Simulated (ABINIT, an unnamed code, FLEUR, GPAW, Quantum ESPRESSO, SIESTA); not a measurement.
**NaTiO2 (R-3m, 4 atoms in the cell) computed with different codes at matched settings**

Self-consistent single point.

```
NaTiO2
1.0
    1.50659     0.86983     5.39905
   -1.50659     0.86983     5.39905
    0.00000    -1.73966     5.39905
Na Ti O
1 1 2
Direct
  0.00000   0.00000   0.00000
  0.50000   0.50000   0.50000
  0.76381   0.76381   0.76381
  0.23619   0.23619   0.23619
```
Moments meant for the start (each program seeds them in its own way; μB, in the order of the atoms Na Ti O O): 0.0 1.0 0.0 0.0.

All programs got the same cell, k-point mesh and kind of occupations, and the same starting moments (in the unnamed code's words: kpoints.mp_grid.grid = 8 8 8; magnetization.spin_polarized = true; scf.occupations.method = fermi_dirac; scf.occupations.width = 0.1 eV); potentials, basis and cutoffs are each program's usual ones.

| code | model | pressure (GPa) | largest force (eV/Å) | size of the net moment (μB/atom) | k-points | cutoff |
|---|---|---|---|---|---|---|
| ABINIT | PBEsol, PAW (JTH v2.0 PBE PAW, files made for PBE) | -3.64 | 0.073 | 0.00 | 65 | 816 eV |
| FLEUR | PBEsol, all-electron FLAPW (FLEUR), scalar-relativistic valence | – | – | 0.00 | 65 | Kmax 4.5 1/bohr |
| Quantum ESPRESSO | PBEsol, PseudoDojo standard norm-conserving (PBESOL) pseudopotentials | -4.01 | 0.094 | 0.01 | 65 | 90 Ry |
| GPAW | PBEsol, GPAW PAW datasets PBEsol (made by gpaw-setup) | – | 0.005 | 0.00 | 65 | 950 eV |
| SIESTA | GGA PBEsol, numerical atomic orbitals DZP, PseudoDojo PBEsol standard norm-conserving potentials (rewritten from UPF to PSML) | -5.38 | 0.069 | 0.10 | 296 | grid 400 Ry |
| unnamed code | PBEsol, PAW files made with PBE | -4.13 | 0.054 | 0.00 | 65 | default |

A dash marks a value that a program does not give, or that is left out as unsure.

The spread over the programs that give each value: pressure within 1.74 GPa; largest force within 0.089 eV/Å; size of the net moment within 0.10 μB/atom.

The starting cell comes from a database of computed structures (which also holds hypothetical and non-ambient phases and stackings), without a prior relaxation at this level. On the unnamed code's run: The starting moments vanished: the run ended non-magnetic. The program warned that a starting moment was not kept. In the base run, with a pressure of about -4 GPa the cell is away from its equilibrium volume at this level.

Why do the programs differ, and what cannot be compared?

Differences of this kind can come from the potentials, where these differ, and from what each basis and cutoff leave unconverged. Here the magnetic state differs too: SIESTA kept a net moment of 0.10 μB/atom, while the other programs ended at or close to zero, so its pressure and forces do not belong to the same state as theirs. Which state is lower in energy was not tested. The valence holds different numbers of electrons (ABINIT 33, FLEUR 33, Quantum ESPRESSO 33, GPAW 31, SIESTA 33, the unnamed code 33). The zero of total energies and Fermi levels follows the potentials and each program's conventions, so they are not compared here. SIESTA uses small atom-centred bases, whose incompleteness enters pressures, forces and empty levels differently from a plane-wave cutoff. FLEUR treats all electrons, but the usual bases taken here (sphere radii, linearisation, local orbitals, empty states) were not tested for convergence, so the values are no reference for the others. The unnamed code's pressure is given at a fixed set of plane waves, as the other plane-wave codes print theirs; with its correction for the finite basis it is -3.74 GPa (the shift of 0.39 GPa shows how far the cutoff is from converged). The pressure of GPAW is left out: its cutoff lies under the one at which its stress was checked. Site moments depend on each program's spheres or projections; the total moment of the cell does not. The programs reduce the same mesh by symmetry to different extents, which changes the work and not the result. In the pressure, SIESTA (by 1.37) lies more than 1 GPa from the median of the plane-wave programs. In the force vectors, SIESTA (by 0.133) lies more than 0.08 eV/Å from the median of the plane-wave programs.

Keys are those of the unnamed code.
